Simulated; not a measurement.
Step 4 of the relaxation of Mg on the B site + 1 H in zinc-blende BN, charge 0: positions (Å) and forces (eV/Å). Computed with PBE, PAW (plane waves to 420 eV). 2×2×2 shifted k-points, no spin polarisation. The relaxation began from host sites, with small random moves. Other starts of this defect can end lower.

```
65
Lattice="7.2497 0.0000 0.0000 0.0000 0.0000 -7.2497 0.0000 7.2497 0.0000" Properties=species:S:1:pos:R:3:forces:R:3 pbc="T T T"
Mg     0.0378    -0.0353    -0.0406   -0.2328    0.2344    0.2500
B     -0.0453     1.8449    -1.8328    0.0284    0.0354    0.0017
B      1.8317     1.8447     0.0443   -0.0012    0.0374   -0.0361
B      1.8649     0.0674    -1.8653    0.0647    0.0381   -0.0669
N      0.8990     2.7237    -0.9001   -0.0085   -0.0031    0.0132
N      0.9016     0.9214    -2.7208   -0.0023   -0.0063    0.0088
N      2.7201     0.9215    -0.9026   -0.0101   -0.0066    0.0080
N      2.7148     2.7262    -2.7159    0.0099    0.0107   -0.0108
B     -0.0046     3.6240     0.0040    0.0126   -0.0025   -0.0238
B     -0.0638     5.3883    -1.8655   -0.0571   -0.0620   -0.0640
B      1.8647     5.3887     0.0631    0.0669   -0.0682    0.0353
B      1.8075     3.5938    -1.8084   -0.0106    0.0242    0.0096
N      1.0910     6.1632    -1.0906    0.3162   -0.3403   -0.3441
N      0.8867     4.5062    -2.7477   -0.0507   -0.0393   -0.0377
N      2.7464     4.5065    -0.8881    0.0436   -0.0483    0.0641
N      2.7465     6.3658    -2.7475    0.0412    0.0627   -0.0459
B     -0.0047     0.0082    -3.6299    0.0140   -0.0239   -0.0032
B      0.0295     1.8325    -5.4213   -0.0094    0.0028    0.0023
B      1.8143     1.8282    -3.6276    0.0026    0.0085    0.0344
B      1.8315     0.0484    -5.4093    0.0003   -0.0350    0.0396
N      0.9052     2.7446    -4.5093   -0.0054   -0.0075   -0.0088
N      1.0450     1.0447    -6.2093   -0.0252   -0.0462   -0.0444
N      2.7422     0.9171    -4.5066    0.0002    0.0038    0.0004
N      2.7423     2.7474    -6.3368   -0.0016    0.0018    0.0003
B     -0.0132     3.6182    -3.6358    0.0087   -0.0189   -0.0190
B     -0.0454     5.4213    -5.4092    0.0317    0.0019    0.0383
B      1.8074     5.4453    -3.6601   -0.0097    0.0151    0.0218
B      1.8143     3.6265    -5.4259    0.0032    0.0322    0.0129
N      0.8990     6.3538    -4.5302   -0.0083    0.0129   -0.0045
N      0.9016     4.5333    -6.3325   -0.0033    0.0051   -0.0084
N      2.7148     4.5381    -4.5277    0.0100   -0.0127    0.0092
N      2.7199     6.3513    -6.3324   -0.0071    0.0092   -0.0083
B      3.6290     0.0082     0.0039    0.0061   -0.0211   -0.0209
B      3.6265     1.8284    -1.8155   -0.0310    0.0063   -0.0010
B      5.4201     1.8329    -0.0304   -0.0036    0.0017    0.0035
B      5.4079     0.0485    -1.8328   -0.0360   -0.0341    0.0015
N      4.5082     2.7449    -0.9063    0.0046   -0.0065    0.0060
N      4.5054     0.9172    -2.7434   -0.0024    0.0009   -0.0039
N      6.2075     1.0453    -1.0465    0.0469   -0.0401    0.0231
N      6.3357     2.7475    -2.7434    0.0006   -0.0009   -0.0037
B      3.6344     3.6184     0.0120    0.0232   -0.0199   -0.0135
B      3.6589     5.4453    -1.8086   -0.0213    0.0155    0.0133
B      5.4080     5.4211     0.0444   -0.0359    0.0046   -0.0383
B      5.4247     3.6265    -1.8155   -0.0071    0.0352   -0.0005
N      4.5292     6.3538    -0.9001    0.0003    0.0109    0.0131
N      4.5267     4.5381    -2.7159   -0.0124   -0.0119   -0.0116
N      6.3317     4.5332    -0.9027    0.0072    0.0057    0.0099
N      6.3318     6.3513    -2.7207    0.0057    0.0073    0.0063
B      3.6343     0.0163    -3.6356    0.0251   -0.0158   -0.0215
B      3.6324     1.8200    -5.4340    0.0198    0.0016    0.0040
B      5.4328     1.8199    -3.6337   -0.0019    0.0026   -0.0152
B      5.4202    -0.0262    -5.4212   -0.0039    0.0061    0.0034
N      4.5285     2.7243    -4.5296   -0.0008   -0.0010   -0.0006
N      4.5291     0.9083    -6.3457    0.0085    0.0004    0.0021
N      6.3447     0.9081    -4.5299    0.0004    0.0027   -0.0143
N      6.3447     2.7238    -6.3458    0.0027   -0.0108    0.0033
B      3.6220     3.6308    -3.6230    0.0036    0.0003   -0.0023
B      3.6264     5.4385    -5.4257   -0.0305   -0.0014    0.0121
B      5.4247     5.4385    -3.6275   -0.0079   -0.0005    0.0344
B      5.4329     3.6202    -5.4340   -0.0035   -0.0131    0.0043
N      4.5082     6.3477    -4.5092    0.0057    0.0068   -0.0067
N      4.5054     4.5105    -6.3367   -0.0027   -0.0020   -0.0011
N      6.3356     4.5106    -4.5066    0.0001   -0.0036   -0.0009
N      6.2078     6.2077    -6.2090    0.0505    0.0255   -0.0444
H      1.6720    -1.6717    -1.6770   -0.2213    0.2336    0.2369
```

The cell's energy here lies 0.007 eV above the relaxed end, reached after 6 steps.
